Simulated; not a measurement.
Band structure of a (111) slab of Mo (cut from a parent of space group no. 229; 12 atoms in the cell).

```xyz
12
Lattice="4.4031 0.0000 0.0000 2.2015 3.8132 0.0000 0.0000 0.0000 20.0586" Properties=species:S:1:pos:R:3 pbc="T T T"
Mo     4.9535     2.8599     5.9144
Mo     2.7519     1.5888     5.0000
Mo     2.7519     1.5888     7.7433
Mo     0.5504     0.3178     6.8289
Mo     0.5504     0.3178     9.5721
Mo     4.9535     2.8599     8.6577
Mo     4.9535     2.8599    11.4009
Mo     2.7519     1.5888    10.4865
Mo     2.7519     1.5888    13.2297
Mo     0.5504     0.3178    12.3153
Mo     0.5504     0.3178    15.0586
Mo     4.9535     2.8599    14.1442
```

Method of the run: PBE, PAW files (plane waves).

Settings: kpoints.mp_grid.grid = 7 7 1; hamiltonian.xc = pbe; hamiltonian.pseudopotentials = {kind: paw} (the program's default PAW files); scf.occupations.method = gaussian; scf.occupations.width = 0.136 eV; kpoints.band_path.path = [[0.0, 0.0, 0.0], [0.0, -0.5, 0.0], [0.33333333, -0.33333333, 0.0], [0.0, 0.0, 0.0]]; kpoints.band_path.npoints = 10; efield.axis = 3; efield.dipole_correction = true.

The starting cell comes from a database of computed structures (which also holds hypothetical and non-ambient phases and stackings), without a prior relaxation at this level. The slab is cut from that crystal, and its faces are unrelaxed. Its lattice was rescaled in the plane by a random factor within 2.5 % of one. Spin polarisation is off.

Levels in eV from the Fermi level, bands 81 to 88:
```csv
point,81,82,83,84,85,86,87,88
Γ,-1.26,-1.26,-0.91,-0.34,-0.08,0.79,1.20,1.27
M,-0.61,-0.60,-0.35,-0.05,0.11,0.17,0.40,0.68
K,-0.71,-0.57,-0.28,-0.28,0.22,0.46,0.46,0.54
```

Bands cross the Fermi level along this path, so the cell is metallic at this level.

Keys are those of the program.
